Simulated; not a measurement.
A structure of (SiC)5/(AlN)3 wurtzite (10-10) superlattice on SiC (SiC held in this type, which need not be the stable form) off equilibrium:

```
CELL_PARAMETERS angstrom
      3.09193     0.00000     0.00000
      0.00000     5.07423     0.00000
      0.00000     0.00000    21.53341
ATOMIC_POSITIONS crystal
  Si 0.00000 0.00000 0.00000
  C  0.00000 0.37600 0.00000
  Si 0.50000 0.50000 0.04145
  C  0.50000 0.87600 0.04145
  Si 0.50000 0.00000 0.12435
  C  0.50000 0.37600 0.12435
  Si 0.00000 0.50000 0.16580
  C  0.00000 0.87600 0.16580
  Si 0.00000 0.00000 0.24870
  C  0.00000 0.37600 0.24870
  Si 0.50000 0.50000 0.29015
  C  0.50000 0.87600 0.29015
  Si 0.50000 0.00000 0.37305
  C  0.50000 0.37600 0.37305
  Si 0.00000 0.50000 0.41450
  C  0.00000 0.87600 0.41450
  Si 0.00000 0.00000 0.49740
  C  0.00000 0.37600 0.49740
  Si 0.50000 0.50000 0.53885
  C  0.50000 0.87600 0.53885
  Al 0.50000 0.00000 0.62233
  N  0.50000 0.37600 0.62233
  Al 0.00000 0.50000 0.66435
  N  0.00000 0.87600 0.66435
  Al 0.00000 0.00000 0.74841
  N  0.00000 0.37600 0.74841
  Al 0.50000 0.50000 0.79044
  N  0.50000 0.87600 0.79044
  Al 0.50000 0.00000 0.87449
  N  0.50000 0.37600 0.87449
  Al 0.00000 0.50000 0.91652
  N  0.00000 0.87600 0.91652
```

Level of theory: PBE (plane waves to 420 eV, PAW). No spin–orbit coupling. Its k-point mesh 8×5×1, Fermi–Dirac width 0.01 eV.

Q: What forces act on the atoms (eV/Å, in the order given), and what is the pressure?

A: 
```
atom     Fx      Fy      Fz
----  -----  ------  ------
Si1   0.000   0.357  -0.445
C2    0.000  -0.651   1.253
Si3   0.000  -0.512  -0.275
C4    0.000  -0.175  -0.610
Si5   0.000   0.236   0.126
C6    0.000   0.046   0.193
Si7   0.000  -0.085  -0.032
C8    0.000  -0.036  -0.131
Si9   0.000   0.036   0.035
C10   0.000  -0.010   0.071
Si11  0.000   0.036  -0.035
C12   0.000  -0.010  -0.071
Si13  0.000  -0.085   0.032
C14   0.000  -0.036   0.131
Si15  0.000   0.236  -0.126
C16   0.000   0.046  -0.193
Si17  0.000  -0.512   0.275
C18   0.000  -0.175   0.610
Si19  0.000   0.357   0.445
C20   0.000  -0.651  -1.253
Al21  0.000  -0.226   0.667
N22   0.000   0.666  -1.105
Al23  0.000   0.250   0.251
N24   0.000   0.199   0.675
Al25  0.000  -0.238  -0.225
N26   0.000   0.142  -0.348
Al27  0.000  -0.238   0.225
N28   0.000   0.142   0.348
Al29  0.000   0.250  -0.251
N30   0.000   0.199  -0.675
Al31  0.000  -0.226  -0.667
N32   0.000   0.666   1.105
```

Pressure: 0.19 GPa.
